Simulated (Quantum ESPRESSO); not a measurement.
# Several settings converged on SnO2 (P2, 6 atoms in the cell)

```
SnO2
1.0
    4.80236     0.00000     0.00000
    0.00000     4.88118     0.00000
    0.00000     0.00000     3.25062
Sn O
2 4
Direct
  0.50000   0.50000   0.51538
  0.00000   0.00000   0.00000
  0.29185   0.32104   0.00000
  0.70815   0.67896   0.00000
  0.79185   0.17896   0.50000
  0.20815   0.82104   0.50000
```

Base method: LDA (PZ), GBRV 1.5 ultrasoft (LDA) pseudopotentials (plane waves; Quantum ESPRESSO).

Base settings: ecutwfc = 40 Ry; ecutrho = 200 Ry; occupations = fixed; potentials = {Sn: sn_lda_v1.4.uspp.F.UPF, O: o_lda_v1.2.uspp.F.UPF}; K_POINTS = automatic 2 2 3 0 0 0; nbnd = 30; conv_thr = 1e-11 Ry; mixing_beta = 0.5.

The count of work is k-points × plane waves × bands × iterations; it is no time. 

**The plane-wave cutoff**

Moved along: ecutrho.

The second cell is the first with its lattice scaled by 0.98.

The mesh stays at the base's, so the ladder's end is converged at best in this setting alone.

Only quantities that move along the ladder and can be compared are tabulated; the gap is left out on so coarse a mesh.

| ecutwfc | free energy less the last step's (meV/atom) | energy of the compressed cell less the first (meV/atom) | pressure (GPa) | largest difference of a force vector from the last step's (eV/Å) | count of work / last |
|---|---|---|---|---|---|
| 18 Ry | 4524.57 | 51.21 | -147.68 | 0.233 | 0.11 |
| 28 Ry | 457.52 | -38.97 | -40.96 | 0.027 | 0.19 |
| 34 Ry | 97.50 | -31.93 | -17.18 | 0.004 | 0.26 |
| 60 Ry | 8.41 | -31.74 | -12.04 | 0.001 | 0.60 |
| 80 Ry | 0.00 | -31.79 | -12.24 | 0.000 | 1.0 |

Coarsest ecutwfc that holds the energy of the compressed cell less the first within 0.2 meV/atom of the last step, with all finer ones: 34 Ry, at 0.26 of the last step's count of work; the step before is off by 7.2 meV/atom.

Coarsest ecutwfc that holds the free energy within 5 meV/atom: not settled: the last two steps still differ by 8.4 meV/atom, over half the tolerance, so the ladder does not show it.

Coarsest ecutwfc that holds the pressure within 0.5 GPa of the last step, with all finer ones: 60 Ry; the step before is off by 4.9 GPa.

At the lowest cutoff the pressure lies 135 GPa under the last step's, the usual sign of Pulay stress in an incomplete plane-wave basis.

**The density cutoff**

The second cell is the first with its lattice scaled by 0.98.

The mesh stays at the base's, so the ladder's end is converged at best in this setting alone.

Only quantities that move along the ladder and can be compared are tabulated; the gap is left out on so coarse a mesh.

| ecutrho | free energy less the last step's (meV/atom) | energy of the compressed cell less the first (meV/atom) | pressure (GPa) | largest difference of a force vector from the last step's (eV/Å) |
|---|---|---|---|---|
| 80 Ry | -40.34 | -26.05 | -8.75 | 0.088 |
| 120 Ry | -0.24 | -31.26 | -11.83 | 0.001 |
| 160 Ry | 0.02 | -31.21 | -11.85 | 0.000 |
| 200 Ry | 0.05 | -31.23 | -11.84 | 0.000 |
| 240 Ry | 0.04 | -31.23 | -11.85 | 0.000 |
| 320 Ry | 0.01 | -31.23 | -11.85 | 0.000 |
| 400 Ry | 0.01 | -31.24 | -11.85 | 0.000 |
| 480 Ry | 0.00 | -31.23 | -11.85 | 0.000 |
| 640 Ry | 0.00 | -31.23 | -11.85 | 0.000 |

Coarsest ecutrho that holds the free energy within 0.5 meV/atom of the last step, with all finer ones: 120 Ry; the step before is off by 40 meV/atom.

Coarsest ecutrho that holds the energy of the compressed cell less the first within 0.5 meV/atom of the last step, with all finer ones: 120 Ry; the step before is off by 5.2 meV/atom.

Coarsest ecutrho that holds the pressure within 0.5 GPa of the last step, with all finer ones: 120 Ry; the step before is off by 3.1 GPa.

On the base run: the starting cell comes from a database of computed structures (which also holds hypothetical and non-ambient phases and stackings), without a prior relaxation at this level. Its lattice was rescaled by up to half a per cent. One atom was moved a little off its site on purpose. In the base run, with a pressure of about -12 GPa the cell is away from its equilibrium volume at this level.
